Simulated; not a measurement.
The reference is KTaO$_{3}$ in the cubic perovskite structure (space group Pm-3m, No. 221; a = 4.024 Å).

One thing is altered: cell and atoms relaxed at a pressure of 4.2 GPa.

Levels (PAW): PBE (420 eV, no spin-orbit coupling); PBE+SOC (420 eV, spin-orbit coupling included).

The geometry is relaxed with PBE.

| Item | Value |
|---|---|
| PBE pressure | 4.20 GPa |
| PBE lowest conduction level above the VBM at special points | Γ 2.21 eV; X 2.36 eV; M 5.05 eV; R 6.46 eV |

### Question
What electron and hole masses does PBE+SOC give, and how does going from PBE to PBE+SOC change the pressure and the lowest conduction level above the VBM at special points?

### Answer
The electron mass (degenerate bands, along [100]) amounts to 0.26, 0.74 mₑ (at Γ); the hole mass (degenerate bands, along [100]) comes out as 1.0, 2.8 mₑ (at R); the pressure drops by 0.20 GPa, from 4.20 GPa to 4.00 GPa; the lowest conduction level above the VBM at special points becomes Γ 2.07 eV; X 2.35 eV; M 4.90 eV; R 6.31 eV (PBE: Γ 2.21 eV; X 2.36 eV; M 5.05 eV; R 6.46 eV).

Single points use the geometry relaxed with PBE. Differences between runs with and without spin-orbit coupling are approximate. With Ta present, leaving out spin-orbit coupling can change the band edges. The levels and masses belong to the bands next to the band gap. Load acts through the strain it causes; cell and atoms are relaxed under it. Masses are band curvatures over ±0.01 Å⁻¹ around the edge. No phonon test of stability was made.
